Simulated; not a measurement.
Amorphous Al32O48, 80 atoms at 2.86 g/cm³, one PBE-relaxed geometry, zone centre. Methods: PBE, scalar-relativistic without spin-orbit coupling; r2SCAN, scalar-relativistic without spin-orbit coupling. Plane waves to 420 eV (r2SCAN 500 eV). At PBE the levels at the filled edge of the gap are localised (band-tail or defect states), and the nearest spread-out levels lie 4.3 eV apart at the zone centre. All rungs ran without spin polarisation.

A CHGNet melt-quench gave the starting glass, which DFT then relaxed. O atoms were pushed apart under 1.9 Å during the dynamics, to hinder bonds among them. The hot cell started wider than the set density and was brought back towards it in steps. It is the lowest in DFT energy of 2 quenches. It is a model cell: composition and starting density were chosen by hand, and all elements were melted together. No dispersion term was used. Its density started from a set value of 2.79 and ended at 2.86 g/cm³. The quench (nominally 83 K/ps over its main leg) was far faster than any real one, so the model tends to hold more defects than a real film. Values belong to this one cell and scatter from quench to quench. Volume and shape were free in the relaxation.

The relaxation ran on the zone centre alone. At PBE the level gap is 3.51 eV on a 2×2×2 Γ-centred mesh, and the spacing at the zone centre alone 3.52 eV.

Task: What zone-centre spacing does r2SCAN give, roughly?

Result: 4.16 eV (+0.64 eV against PBE).

The highest filled and the lowest empty state spread over these numbers of atoms (participation numbers): PBE: 3.1 and 74.3; r2SCAN: 3.1 and 73.5.
